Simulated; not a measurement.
The parent structure is TaC in the rock salt structure (space group Fm-3m, No. 225; a = 4.4623 Å). Axes: x, y, z lie along the cube axes.

Method: r2SCAN (PAW; 500 eV plane waves; scalar-relativistic without spin-orbit coupling).

Strains are applied to the cell and any free atomic positions relax.

One change was made to it. Results:

The energy rises by 9.9 meV/atom; the pressure (mean of the normal stresses, compression positive) goes from zero to 0.2 GPa.

### Question
Which change produced these results?
(A) uniaxial strain ε_zz = +2.41 %
(B) strain tensor (xx, yy, zz, yz, xz, xy) = (+1.42, +0.10, +0.17, +0.88, +0.44, +0.03) %
(C) tensor shear ε_yz = −1.99 %

### Answer
C, tensor shear ε_yz = −1.99 %. For comparison, the energy relative to the base in the other runs: strain tensor (xx, yy, zz, yz, xz, xy) = (+1.42, +0.10, +0.17, +0.88, +0.44, +0.03) % gives +7.6 meV/atom; uniaxial strain ε_zz = +2.41 % gives +13 meV/atom.

Without a gap, meshes like the base's 18×18×18 leave anisotropic stresses uncertain by several tenths of a GPa, and small strain energies with them. Whether these cells are dynamically stable was not tested. The final runs are not spin-polarised. An odd electron count without spin: TaC.
